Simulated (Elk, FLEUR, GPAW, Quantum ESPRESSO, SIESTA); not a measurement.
**a sheet of ZrS₂ (3 atoms in the cell) computed with different codes at matched settings**

Self-consistent single point.

```
CELL_PARAMETERS angstrom
      3.62137     0.00000     0.00000
     -1.81068     3.13619     0.00000
      0.00000     0.00000    16.94733
ATOMIC_POSITIONS crystal
  Zr 0.00000 0.00000 0.50000
  S  0.33333 0.66667 0.58696
  S  0.66667 0.33333 0.41304
```

Shared settings, as Quantum ESPRESSO writes them: occupations = smearing; smearing = gaussian; degauss = 0.0036749 Ry; K_POINTS = automatic 6 6 1 0 0 0. Potentials and cutoffs stand in the table.

| code | model | largest force (eV/Å) | gap on the mesh (eV) | cutoff |
|---|---|---|---|---|
| Quantum ESPRESSO | PBE+U, PseudoDojo standard norm-conserving (PBE) pseudopotentials | 0.166 | 1.282 | 70 Ry |
| GPAW | PBE+U, GPAW PAW datasets PBE (gpaw-data 1.0.1) | 0.195 | 1.299 | 600 eV |
| Elk | PBE+U, all-electron FP-LAPW, Elk's shipped species files, APW+lo basis with extra local orbitals | – | 1.178 | rgkmax 7.5 |
| FLEUR | PBE+U, all-electron FLAPW (FLEUR, film geometry), scalar-relativistic valence | 0.259 | 1.220 | Kmax 4.6 1/bohr |
| SIESTA | GGA PBE+U, numerical atomic orbitals DZP, PseudoDojo PBE standard norm-conserving potentials (rewritten from UPF to PSML) | 0.365 | 1.100 | grid 400 Ry |

Hubbard term: ortho-atomic; U Zr-4d 2 eV.

A dash marks a value that a program does not give, or that is left out as unsure.

Gaps are read on the mesh.

On Quantum ESPRESSO's run: spin polarisation is off. The U value is a test value, and with U on an open shell several self-consistent states can exist.

The spread over the programs that give each value: largest force within 0.199 eV/Å; gap on the mesh within 0.199 eV.

SIESTA uses small atom-centred bases, whose incompleteness enters pressures, forces and empty levels differently from a plane-wave cutoff. Elk and FLEUR treat all electrons, but the usual bases taken here (sphere radii, linearisation, local orbitals, empty states) were not tested for convergence, so the values are no reference for the others. The same U acts on different projectors in each program, which moves gaps, moments and pressures. In the gap, SIESTA (by 0.190) lies more than 0.12 eV from the median of the plane-wave programs. In the force vectors, SIESTA (by 0.185) lies more than 0.08 eV/Å from the median of the plane-wave programs.

The starting cell was generated: these elements placed on a structure prototype, without a prior relaxation; it need not be a known phase or ordering of this composition. Its lattice was rescaled in the plane by a random factor within 2.5 % of one.

Left out of this page: unnamed code (on a method kept out of this collection).
